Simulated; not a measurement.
Starting structure for the (101) surface of orthorhombic GeSe in its 1x1 cell (cut with top plane 2 Ge, bottom plane 2 Ge), relaxed from an ideal cut (the real face may reconstruct), outermost plane spacing 0.08 Å in the ideal cut, with 2 Ge a cell over the bulk's ratio, from a spin-polarised start.

```yaml
crystal:
  lattice:
    - [3.87840, 0.00000, 0.00000]
    - [0.00000, 11.82618, 0.00000]
    - [0.00000, 0.00000, 28.50000]
  atoms:
    - { symbol: Ge, position: [0.75000, 0.76223, 0.28251] }
    - { symbol: Ge, position: [0.25000, 0.51813, 0.28531] }
    - { symbol: Ge, position: [0.25000, 0.05001, 0.31807] }
    - { symbol: Se, position: [0.25000, 0.33507, 0.33474] }
    - { symbol: Se, position: [0.25000, 0.83555, 0.33524] }
    - { symbol: Se, position: [0.75000, 0.58499, 0.37664] }
    - { symbol: Se, position: [0.75000, 0.08547, 0.37714] }
    - { symbol: Ge, position: [0.75000, 0.37053, 0.39381] }
    - { symbol: Ge, position: [0.75000, 0.90241, 0.42657] }
    - { symbol: Ge, position: [0.25000, 0.65831, 0.42937] }
    - { symbol: Ge, position: [0.25000, 0.19019, 0.46213] }
    - { symbol: Se, position: [0.25000, 0.47524, 0.47880] }
    - { symbol: Se, position: [0.25000, 0.97573, 0.47930] }
    - { symbol: Se, position: [0.75000, 0.72516, 0.52070] }
    - { symbol: Se, position: [0.75000, 0.22565, 0.52120] }
    - { symbol: Ge, position: [0.75000, 0.51071, 0.53787] }
    - { symbol: Ge, position: [0.75000, 0.04259, 0.57063] }
    - { symbol: Ge, position: [0.25000, 0.79849, 0.57343] }
    - { symbol: Ge, position: [0.25000, 0.33037, 0.60619] }
    - { symbol: Se, position: [0.25000, 0.61542, 0.62286] }
    - { symbol: Se, position: [0.25000, 0.11591, 0.62336] }
    - { symbol: Se, position: [0.75000, 0.86534, 0.66476] }
    - { symbol: Se, position: [0.75000, 0.36583, 0.66526] }
    - { symbol: Ge, position: [0.75000, 0.65088, 0.68193] }
    - { symbol: Ge, position: [0.75000, 0.18277, 0.71469] }
    - { symbol: Ge, position: [0.25000, 0.93867, 0.71749] }
```

These are PBE with D3(BJ) dispersion (plane waves to 420 eV, PAW) values and carry that method's errors.

Model: 26-atom slab, Ge14Se12, 12.4 Å thick at the start, 7x3x1 mesh, Fermi-Dirac 0.025 eV, dipole correction, all atoms relaxed; start symmetry kept, larger cells not searched; spin-polarised from one start with parallel moments (other orders not tried), no spin-orbit, no U.

Task: Which atoms move most when this structure relaxes, how far, and what energy is gained?

Result: the energy falls by 1.27 eV; 4 Ge–Ge, 2 Ge–Se bonds formed; like top atoms buckled by 1.2 Å. The run ends with a moment of 0.0 μB a cell, a value that depends on the mesh. Moves over a fifth of the largest (Å, atoms counted from 1):

| atom | Δx | Δy | Δz |
|---|---|---|---|
| Ge1 | 0.00 | -1.27 | 0.87 |
| Ge26 | 0.00 | 1.27 | -0.87 |
| Se6 | 0.00 | -0.17 | 0.48 |
| Se21 | 0.00 | 0.17 | -0.48 |
| Se4 | 0.00 | 0.29 | -0.36 |
| Se23 | 0.00 | -0.29 | 0.36 |
| Ge2 | 0.00 | 0.21 | -0.36 |
| Ge25 | 0.00 | -0.21 | 0.36 |
| Ge10 | 0.00 | 0.05 | 0.39 |
| Ge17 | 0.00 | -0.05 | -0.39 |
| Ge8 | 0.00 | -0.24 | -0.31 |
| Ge19 | 0.00 | 0.24 | 0.31 |
| Ge3 | 0.00 | -0.30 | -0.21 |
| Ge24 | 0.00 | 0.30 | 0.21 |
| Ge9 | 0.00 | -0.04 | -0.31 |
| Ge18 | 0.00 | 0.04 | 0.31 |

Path of the relaxation:

```
step  E − E_final (eV)  largest force component (eV/Å)
----  ----------------  ------------------------------
1                1.267                           0.474
4                0.841                           0.266
6                0.569                           0.366
9                0.139                           0.257
12               0.083                           0.076
15               0.078                           0.016
18               0.039                           0.152
23               0.000                           0.014
```
